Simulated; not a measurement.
Starting structure for the (510) surface of germanium, unpaired: 0 pairs of surface atoms bonded, H on every dangling bond (this is the top; bottom of the slab: 2 pairs of surface atoms bonded, H on every dangling bond left, free).

```xyz
54
Lattice="5.7600 0.0000 0.0000 0.0000 14.6852 0.0000 0.0000 0.0000 29.0000" Properties=species:S:1:pos:R:3 pbc="T T T"
Ge     5.2025    14.1385     9.6487
Ge     4.8775     6.7959     9.6487
Ge     3.4375    12.4078     9.9948
Ge     0.8825     5.0652     9.9948
Ge     0.0000     9.0370    10.6689
Ge     4.3200     1.6944    10.6689
Ge     2.8800     6.2130    11.2337
Ge     1.4400    13.5555    11.2337
Ge     0.0000     3.3889    11.7986
Ge     4.3200    10.7315    11.7986
Ge     2.8800     0.5648    12.3634
Ge     1.4400     7.9074    12.3634
Ge     0.0000    12.4259    12.9282
Ge     4.3200     5.0833    12.9282
Ge     2.8800     9.6018    13.4930
Ge     1.4400     2.2593    13.4930
Ge     0.0000     6.7778    14.0578
Ge     4.3200    14.1204    14.0578
Ge     2.8800     3.9537    14.6226
Ge     1.4400    11.2963    14.6226
Ge     0.0000     1.1296    15.1874
Ge     4.3200     8.4722    15.1874
Ge     2.8800    12.9907    15.7523
Ge     1.4400     5.6481    15.7523
Ge     0.0000    10.1667    16.3171
Ge     4.3200     2.8241    16.3171
Ge     2.8800     7.3426    16.8819
Ge     1.4400     0.0000    16.8819
Ge     0.0000     4.5185    17.4467
Ge     4.3200    11.8611    17.4467
Ge     2.8800     1.6944    18.0115
Ge     1.4400     9.0370    18.0115
Ge     0.0000    13.5555    18.5763
Ge     4.3200     6.2130    18.5763
Ge     2.8800    10.7315    19.1411
Ge     1.4400     3.3889    19.1411
Ge     0.0000     7.9074    19.7060
Ge     4.3200     0.5648    19.7060
H      5.5322    14.3088     8.0697
H      4.5148     6.8543     8.1699
H      3.0679    11.8681     8.5104
H      1.2530     4.6180     8.5091
H      0.8711     9.7851     9.5531
H      3.3809     2.3628     9.6522
H      0.9235    12.8969    19.5959
H      3.4612     5.4789    19.6947
H      2.0677    11.7498    20.0800
H      3.6052    10.1647    20.4487
H      0.6202     2.7848    20.4365
H      2.1744     4.3978    20.1012
H      5.0373     8.9027    20.6592
H      0.8378     7.4171    20.8974
H      3.5593     0.0451    20.9303
H      5.0433     1.5960    20.6596
```

Level of theory: PBE (plane waves to 420 eV, PAW).

Set-up: 54 atoms, 12.9 Å thick at the start with caps and adatoms (thin: gaps and levels are the slab's own); mesh 5x2x1; 0.025 eV smearing; dipole correction on; 6 atoms held, the rest relaxed; no symmetry held; no spin, no spin-orbit, no U. Held atoms (counted from 1): 17, 18, 19, 20, 21, 22.

Q: Which atoms move most when this structure relaxes, how far, and what energy is gained?

A: the energy falls by 1.76 eV. It is one candidate, not shown to be the stable structure of the face. Moves over a fifth of the largest (Å, atoms counted from 1):

```tsv
atom	Δx	Δy	Δz
H53	-0.56	-0.62	-0.62
H52	0.48	-0.65	-0.59
H48	0.33	-0.28	-0.40
H54	-0.36	-0.39	0.13
H49	-0.24	-0.24	-0.39
H51	0.36	-0.35	0.13
Ge37	0.28	-0.19	-0.05
Ge38	-0.28	-0.19	-0.05
H42	0.00	-0.15	0.27
H41	0.00	-0.06	0.27
H39	0.04	-0.04	0.24
```

Path of the relaxation:

| step | E − E_final (eV) | largest force component (eV/Å) |
|---|---|---|
| 1 | 1.756 | 1.375 |
| 2 | 0.502 | 0.359 |
| 3 | 0.201 | 0.175 |
| 4 | 0.095 | 0.082 |
| 6 | 0.021 | 0.068 |
| 7 | 0.002 | 0.022 |
| 8 | 0.002 | 0.022 |
| 9 | 0.000 | 0.018 |
